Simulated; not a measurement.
wurtzite AlN, (10-10) cell, strained to AlN +2.0% (held in plane at the lattice of AlN strained by +2 %): strain +2.00 and +2.00 % in plane, -1.16 % along the normal after relaxing.

```yaml
crystal:
  lattice:
    - [3.19283, 0.00000, 0.00000]
    - [0.00000, 5.11852, 0.00000]
    - [0.00000, 0.00000, 5.35880]
  atoms:
    - { symbol: Al, position: [0.00000, 0.99854, 0.00078] }
    - { symbol: N, position: [0.00000, 0.37746, 0.00300] }
    - { symbol: Al, position: [0.50000, 0.49854, 0.16589] }
    - { symbol: N, position: [0.50000, 0.87746, 0.16367] }
    - { symbol: Al, position: [0.50000, 0.99854, 0.50078] }
    - { symbol: N, position: [0.50000, 0.37746, 0.50300] }
    - { symbol: Al, position: [0.00000, 0.49854, 0.66589] }
    - { symbol: N, position: [0.00000, 0.87746, 0.66367] }
```

Levels used, each named beside its values: PBE (plane waves to 420 eV, PAW); r2SCAN (plane waves to 500 eV, PAW); PBE with spin-orbit coupling (plane waves to 420 eV, PAW); HSE06 (plane waves to 420 eV, PAW); HSE06 with spin-orbit coupling (plane waves to 420 eV, PAW). Geometries and values that name no level are of the first. Values not marked SOC have no spin–orbit coupling; PBE gaps are too small against experiment. Its k-point mesh 10×6×6, Fermi–Dirac width 0.01 eV. HSE06 ran on meshes of its own (6×4×4, 5×3×3); its edges and gaps are taken over the mesh and over extra points off it, mostly where PBE has its edges.

All levels ran on one geometry.

| level | mesh | gap (eV) | valence edge over the mean potential (eV) | conduction edge (eV) |
|---|---|---|---|---|
| PBE | 10×6×6 | 3.83 | 3.39 | 7.21 |
| r2SCAN | 10×6×6 | 4.46 | 3.12 | 7.58 |
| HSE06 | 6×4×4 | [?] | [?] | [?] |
| PBE+SOC | 10×6×6 | 3.82 | 3.39 | 7.21 |
| HSE06+SOC | 5×3×3 | [?] | [?] | [?] |

**Question.** Fill in the missing entries.

**Answer.** 
- HSE06, gap (eV): 5.17
- HSE06, valence edge over the mean potential (eV): 2.46
- HSE06, conduction edge (eV): 7.63
- HSE06+SOC, gap (eV): 5.16
- HSE06+SOC, valence edge over the mean potential (eV): 2.47
- HSE06+SOC, conduction edge (eV): 7.63
